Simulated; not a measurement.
We consider CsCl-type TiCo, described by LDA (plane waves, PAW).

Numerical settings: plane-wave cutoff 520 eV, 22×22×22 k mesh, Fermi–Dirac smearing of 0.034 eV width (chosen automatically), no spin polarisation, scalar-relativistic PAW data made under PBE.

Computed at the level's own relaxed cell.

Hill averages of the elastic tensor: K = 211.2 GPa, G = 46.2 GPa. Volume 12.213 Å³/atom, mean atomic mass 53.400 u.

Q: Work out the density, the sound velocities of a polycrystal and the elastic Debye temperature, and Pugh's ratio at this level.

A: ρ = 1.66054 × 53.400/12.213 = 7.261 g/cm³. v_l = √[(K + 4G/3)/ρ] = 6.129 km/s and v_t = √(G/ρ) = 2.522 km/s. The mean follows from 3/v_m³ = 1/v_l³ + 2/v_t³: v_m = 2.854 km/s. Θ_D = (ħ/k_B) v_m (6π²/V)^(1/3) = 76.38 K Å s/km × 2.854 × 1.6926 Å⁻¹ = 369 K, counting all atoms of the cell. K/G = 4.57, to be set beside Pugh's rough bound of 1.75 between brittle and ductile metals.
